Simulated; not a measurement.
Take Sr3BiN in the anti-perovskite structure (space group Pm-3m, No. 221; a = 5.171 Å; a cell from a computed database, its experimental status unchecked) as the base. Axes: x, y, z lie along the cube axes.

Modification: the cell is stretched by 0.28 % along z with no lateral relaxation, atoms relaxed at fixed cell.

Levels (PAW): PBEsol (420 eV, no SOC); r2SCAN (500 eV, spin-orbit coupling left out); HSE06 (420 eV, without spin-orbit coupling).

One geometry, relaxed with PBEsol, under each level:

```json
[
 {"level": "PBEsol", "band gap": "0.19 eV", "lowest conduction level above the VBM at special points": "Γ 0.19 eV; Z 1.44 eV; X 1.44 eV; A 1.85 eV", "pressure": "-0.13 GPa"},
 {"level": "r2SCAN", "band gap": "…", "lowest conduction level above the VBM at special points": "…", "pressure": "…"},
 {"level": "HSE06", "band gap": "0.90 eV", "lowest conduction level above the VBM at special points": "Γ 0.90 eV; Z 2.18 eV; X 2.18 eV", "pressure": "–"}
]
```

### Question
Give the withheld r2SCAN results.

### Answer

- r2SCAN, band gap: 0.54 eV
- r2SCAN, lowest conduction level above the VBM at special points: Γ 0.54 eV; Z 1.77 eV; X 1.77 eV; A 2.28 eV
- r2SCAN, pressure: 1.38 GPa

Single points use the geometry relaxed with PBEsol. Their cutoffs differ, which shifts pressures a little. Spin-orbit coupling, missing from the scalar runs, can matter with Bi. The cells carry an imposed strain or load. Stability against distortions was not tested. A zero or small gap of Sr3BiN can be the functional's error rather than a property of the material. Labels are those of the standard path for the cell's own space group.
